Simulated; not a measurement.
Consider a (110) superlattice of 1 layers of Si and 3 of ZnS (both in the zinc blende type), in-plane lattice that of Si; the cell holds Si2Zn3S3.

Calculation: PBE (plane waves to 420 eV, PAW). No spin–orbit coupling; PBE gaps are too small against experiment. Its k-point mesh 6×5×3, Fermi–Dirac width 0.01 eV.

Predict its period and gap.


* **period**: 7.76 Å
* **in-plane lattice vector**: 3.869 Å
* **strain of bulk ZnS held on this lattice, in plane and along the normal**: +0.52 and +0.44 %, then -0.33 %
* **PBE gap of the superlattice over the mesh and listed points off it**: 0.63 eV
